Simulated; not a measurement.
Base system: Ru in the hcp (Mg type) structure (space group P6_3/mmc, No. 194; a = 2.722 Å, c = 4.294 Å; relaxed with 0.1 eV smearing). Axes: x lies along a and z along c of the hexagonal cell.

(Cell as relaxed with PBE.)

Levels (PAW, earlier PAW set): PBE (420 eV, spin-orbit coupling left out); r2SCAN (500 eV, no spin-orbit coupling).

Each level relaxes its own structure.

```csv
base,PBE,r2SCAN
volume per atom,13.77 Å³,13.52 Å³
lattice parameter a,2.722 Å,2.706 Å
band gap,zero,zero
```

Perturbation: the cell is stretched by 1.08 % along y with no lateral relaxation, atoms relaxed at fixed cell.

```json
[
 {"quantity": "energy relative to the base (free energy F)", "PBE": "+2.7 meV/atom", "r2SCAN": "[?]"},
 {"quantity": "pressure (mean of the normal stresses, compression positive)", "PBE": "-3.2 GPa", "r2SCAN": "[?]"},
 {"quantity": "shortest interatomic distance", "PBE": "2.664 Å", "r2SCAN": "[?]"},
 {"quantity": "band gap", "PBE": "zero", "r2SCAN": "[?]"}
]
```

Predict the r2SCAN column.


- energy relative to the base (free energy F), r2SCAN: +2.9 meV/atom
- pressure (mean of the normal stresses, compression positive), r2SCAN: -3.4 GPa
- shortest interatomic distance, r2SCAN: 2.647 Å
- band gap, r2SCAN: zero

PBE's pressure lies 0.26 GPa above r2SCAN's; PBE's shortest interatomic distance lies 0.017 Å above r2SCAN's (0.6 %); the two agree on the band gap. Neither level is exact; r2SCAN is the comparison here, not a measurement.

The cells carry an imposed strain or load. No phonon test of stability was made. All final runs are without spin polarisation.
